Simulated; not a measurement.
Nb on the Hf site (Nb_Hf) in metastable polar orthorhombic HfO2 (start: the Hf site; 96-site cell, 2×2×2 shifted sampling). Calculation: PBE, PAW (plane waves to 420 eV). Total energies of the localised charge states, counted from that of charge +1, and their image corrections (point charge with alignment); the host's valence-band maximum lies at 14.475 eV on the cells' energy zero and its gap is 4.36 eV.

| charge | moment (μB) | E − E(first) (eV) | correction (eV) |
|---|---|---|---|
| +1 | not spin-polarised | 0.000 | -0.044 |
| 0 | 1.0 | 17.432 | 0.000 |
| −1 | 2.0 | 35.129 | 0.178 |

Task: Derive the transition levels above the valence-band maximum and say which of them are thermodynamic.

Result: A level is the Fermi energy at which two charges have equal formation energy: ε(q/q′) = [E(q′) + corr(q′) − E(q) − corr(q)] / (q − q′) − E_VBM.
ε(+1/0) = [(17.432 + 0.000) − (0.000 + -0.044)] / 1 − 14.475 = 3.00 eV
ε(0/−1) = [(35.129 + 0.178) − (17.432 + 0.000)] / 1 − 14.475 = 3.40 eV
Thermodynamic levels at least 0.1 eV inside the gap: (+1/0) at 3.00 eV; (0/−1) at 3.40 eV. They hold to tenths of an eV in this cell. Charges with a result: +2, +1, 0, −1. Others weren't obtained, and one of them could lie lower, also by skipping a charge. At charge +2 the carrier sat in host band states, shallow at most. Flagged in the runs: a host whose relaxation on this sampling wasn't shown to rest, a strain field that reaches the edge of the cell.
